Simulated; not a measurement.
Start from LaRu$_{2}$P$_{2}$ (space group I4/mmm, No. 139; a cell from a computed database, its experimental status unchecked).

```xyz
5
Lattice="-2.0068 2.0068 5.3009 2.0068 -2.0068 5.3009 2.0068 2.0068 -5.3009" Properties=species:S:1:pos:R:3 pbc="T T T"
La     0.0000     0.0000     0.0000
P      0.0000     0.0000     6.7941
P      0.0000     0.0000     3.8077
Ru     0.0000     2.0068     2.6504
Ru     2.0068     0.0000     2.6504
```

The other end (x = 1) is LaRu2Si2 (space group I4/mmm, No. 139; a model cell): 17.37 Å³/atom, gap zero.

Computed with PBEsol/PAW, no spin-orbit coupling.

Base values:

- Volume per atom = 17.08 Å³

Now apply this change: a fraction x = 0.25 of the P sites is given to Si, ordered in a cell of 10 atoms (starting symmetry Amm2) and fully relaxed.

Tabulated Pauling electronegativity and covalent radius: P 2.19, 1.07 Å; Si 1.90, 1.11 Å.

Starting cell:

```
CELL_PARAMETERS angstrom
     -4.01919     4.01919     0.00000
     -4.01919    -4.01919     0.00000
      2.00959    -2.00959     5.30831
ATOMIC_POSITIONS crystal
  La 0.00000 0.00000 0.00000
  La 0.50000 0.50000 0.00000
  P  0.64085 0.00000 0.28169
  Si 0.14085 0.50000 0.28169
  P  0.35915 0.00000 0.71831
  P  0.85915 0.50000 0.71831
  Ru 0.50000 0.75000 0.50000
  Ru 0.00000 0.25000 0.50000
  Ru 0.00000 0.75000 0.50000
  Ru 0.50000 0.25000 0.50000
```

Task: What happens to the mixing energy and volume per atom?

Result: The mixing energy amounts to -0.02 eV/atom (to 0.01 eV only: unlike meshes or grids); the volume per atom falls by 0.30 Å³ to 16.78 Å³.

These are small ordered cells, not random alloys; other orderings at the same x differ. No phonon test of stability was made. All final runs are without spin polarisation. An odd electron count without spin: La2Ru4SiP3, LaRu2P2 and LaRu2Si2.
